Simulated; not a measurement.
SiSe2 (model structure, started from the fluorite type, Fm-3m, No. 225, 3 atoms in the cell): properties by level of theory

```csv
level (code),lattice constant a (Å),enthalpy of formation (eV/atom)
PBE,…,0.397
PBEsol,…,0.316
PBE-D3(BJ),…,0.351
```

### Question
Some entries are withheld; supply them.

### Answer

- PBE, lattice constant a (Å): 6.369
- PBEsol, lattice constant a (Å): 6.260
- PBE-D3(BJ), lattice constant a (Å): 6.265

Caveats: a distance lies near a switch of the dispersion term, which can move the cell (PBE-D3(BJ)). The program's density-functional and Hartree–Fock values are scalar-relativistic unless marked +SOC, with PAW data made under PBE.

Computed values are for the static lattice.

A model structure was made by putting elements into a prototype or built by hand; it is no filed structure, need not be a known phase, and can be a saddle point held by its symmetry.
